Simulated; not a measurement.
Input and output of a self-consistent single point for SrLaMnO4 (I4mm, 7 atoms in the cell) (unnamed code).

Method: PBEsol+U, PAW files made with PBE (plane waves; the unnamed code).

```xyz
7
Lattice="-1.9449 1.9449 6.4334 1.9449 -1.9449 6.4334 1.9449 1.9449 -6.4334" Properties=species:S:1:pos:R:3 pbc="T T T"
Sr     0.0000     0.0000     8.2759
La     0.0000     0.0000     4.5878
Mn     0.0000     0.0000     0.0364
O      0.0000     1.9449     6.3617
O      1.9449     0.0000     6.3617
O      0.0000     0.0000    10.7076
O      0.0000     0.0000     2.2692
```
Moments meant for the start (each program seeds them in its own way; μB, in the order of the atoms Sr La Mn O O O O): 0.0 0.0 4.0 0.0 0.0 0.0 0.0.

Reference input (self-consistent single point, DFT, PBEsol+U, plane waves, PAW files made with PBE): kpoints.mp_grid.grid = 7 7 7; hamiltonian.xc = pbesol; hamiltonian.pseudopotentials = {kind: paw} (the program's default PAW files); hamiltonian.hubbard.sites = [{species: Mn, l: d, u_eff: 3.9}] eV; hamiltonian.hubbard.projectors = ortho-atomic; magnetization.spin_polarized = true; scf.occupations.method = fermi_dirac; scf.occupations.width = 0.1 eV. This run's input differs from it in these lines:

```diff
@@ -20,3 +20,3 @@
     sites:
-      - { species: Mn, l: d, u_eff: 3.9 }
+      - { species: Mn, l: d, u_eff: 1.0 }
     projectors: ortho-atomic
```

Log, with long lists cut:

```
SCF iter   1: F=—  HF=-15775.798325 eV  |F-HF|=—  |Δ(HF+E_count)|=         —  Δρ=6.14e-2 (↑6.14e-2 ↓6.04e-2)  dr2=1.20e1  dr2_m=1.17e-1  M=3.939 μB ∫|m|=4.050 μB  β_m=1.00  ethr=3.10e-3  ⟨swp⟩=7.9  Hψ=13934  notcnv=0
all-band conjugate gradients solve this SCF's bands
preconditioner: auto → Kerker (q_TF=auto, 2.517 Å⁻¹)
spin=Collinear: Kerker preconditioning applied to the charge; magnetization (m = ρ↑ − ρ↓) channel mixes plain (no charge-response kernel on spin).
   [... lines left out ...]
SCF iter  14: F=—  HF=-15774.116832 eV  |F-HF|=—  |Δ(HF+E_count)|=   1.67e-7  Δρ=5.59e-6 (↑5.59e-6 ↓4.61e-6)  dr2=1.03e-7  dr2_m=1.40e-9  M=4.000 μB ∫|m|=4.110 μB  β_m=0.87  ethr=3.53e-9  ⟨swp⟩=2.0  Hψ=4857  notcnv=0  defer=20
SCF iter  15: F=-15774.116832 eV  HF=-15774.116832 eV  |F-HF|=3.99e-8  |Δ(HF+E_count)|=   3.72e-8  Δρ=4.59e-6 (↑4.59e-6 ↓2.41e-6)  dr2=5.01e-8  dr2_m=1.41e-9  M=4.000 μB ∫|m|=4.110 μB  ethr=1.67e-10  ⟨swp⟩=8.2  Hψ=14599  notcnv=0
SCF 1 converged in 15 iterations: F = -15774.116832 eV  dr2 = 5.01e-8
the last iteration of the SCF fills more bands at one k-point than at another: 31 at σ=↑ k=3 and 33 at σ=↑ k=0 …
Magnetization: 3.9999 μB (32.0000 up, 28.0000 down)
Absolute magnetization: 4.1213 μB (∫|ρ↑−ρ↓|, with the PAW one-centre terms)
Spin contamination: 0.0616 ħ² per cell (⟨S²⟩ above its minimum at these occupations)
Per-site moments (μB) at R_I (Å): [(0.0023438514839753456, 1.0030763786175), (0.011704921017727247, 0.9564228976500002), (3.2594514096717666, 0.80349466984283), (0.04524043558453824, 0.80349466984283), (0.04524043558453852, 0.80349466984283), [...]
Free energy (F): -15774.116832 eV
   [... lines left out ...]
Fermi energy:    11.454023 eV
   [... lines left out ...]
--- Stress (GPa, compression-positive) ---
       -7.032933       0.000000       0.000000
        0.000000      -7.032933       0.000000
        0.000000       0.000000      -7.646481
  P = ⅓ Tr σ = -7.2374 GPa (-72.374 kbar)
  The stress holds the Pulay correction. Without it, at fixed plane waves, as pw.x and ABINIT print it: P = -7.6112 GPa
Occupation matrices written to occupation_matrices
```

The run converged in 15 iterations. 

The starting cell comes from a database of computed structures (which also holds hypothetical and non-ambient phases and stackings), without a prior relaxation at this level. With one magnetic atom in the cell only a parallel order is possible. With U or open f shells several self-consistent states can exist. With a pressure of about -7 GPa the cell is away from its equilibrium volume at this level. The unnamed code's pressure includes its estimate of the finite-basis (Pulay) stress.

These are the values that this program gave, and no reference: magnets with a U can end in a higher state.

Cost on one core of a shared machine: roughly 60 s.

Keys are those of the unnamed code.
